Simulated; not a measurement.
# The (100) surface of rock-salt PbTe in its 1x1 cell (cut with top plane Pb + Te, bottom plane Pb + Te), outermost plane spacing 3.29 Å in the ideal cut

Calculation: r2SCAN, at the PBE geometry (plane waves to 500 eV, PAW).

Set-up: 10 atoms, Pb5Te5, 13.1 Å thick at the start; mesh 6x6x1; 0.025 eV smearing; dipole correction on; single point; on the structure that PBE left under its start's symmetry; no spin, no spin-orbit, no U.

```
Quantity                                                                                     Result
-------------------------------------------------------------------  ------------------------------
surface energy (mean of both faces)                                                      0.22 J/m^2
ionisation potential (bulk valence edge below the top vacuum level)                         4.73 eV
electron affinity (the ionisation potential less the bulk band gap)                         3.61 eV
gap of the slab on its k-mesh                                                               1.18 eV
highest filled level below the top vacuum level                                             4.80 eV
cost                                                                 around 40 core-seconds (rough)
```
